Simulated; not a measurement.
Base system: TaP (space group P-6m2, No. 187; a = 3.282 Å, c = 3.317 Å; a cell from a computed database, its experimental status unchecked).

Perturbation: Co takes the place of P on all its sites; the structure is relaxed again.

Levels (PAW): PBEsol (420 eV, no spin-orbit coupling); PBEsol+SOC (420 eV, with spin-orbit coupling).

The geometry is relaxed with PBEsol.

```
Property          Result
---------------  -------
PBEsol pressure  0.0 GPa
```

Predict the pressure from PBEsol+SOC.

The pressure goes from zero to -0.2 GPa.

Single points use the geometry relaxed with PBEsol. Differences between runs with and without spin-orbit coupling are approximate. Whether these cells are dynamically stable was not tested. As relaxed here, TaCo is a hypothetical phase, not in the database extracts checked. Seeded moments were not kept for P → Co. The runs without spin-orbit coupling are not spin-polarised.
